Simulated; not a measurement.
BeS: response to strain

Base system: BeS in the zinc blende structure (space group F-43m, No. 216).

```
CELL_PARAMETERS angstrom
      0.00000     2.43431     2.43431
      2.43431     0.00000     2.43431
      2.43431     2.43431     0.00000
ATOMIC_POSITIONS crystal
  Be 0.00000 0.00000 0.00000
  S  0.25000 0.25000 0.25000
```

Cartesian axes are those of the cell as printed.

Strains are applied to the cell and any free atomic positions relax; under biaxial strain the out-of-plane vector relaxes too.

Level of theory: r2SCAN (plane waves to 500 eV, PAW, scalar-relativistic without spin-orbit coupling).

Candidates:
(a) biaxial strain +2.50 %, plane normal [111], relaxed out of plane
(b) biaxial strain +1.67 %, plane normal [111], relaxed out of plane
(c) biaxial strain +0.42 %, plane normal [111], relaxed out of plane

Task: Order them by out-of-plane strain, lowest first.

Result: (a) biaxial strain +2.50 %, plane normal [111], relaxed out of plane (-0.89 %), (b) biaxial strain +1.67 %, plane normal [111], relaxed out of plane (-0.60 %), (c) biaxial strain +0.42 %, plane normal [111], relaxed out of plane (-0.16 %)

No phonon test of stability was made.

The program is a first-principles code.
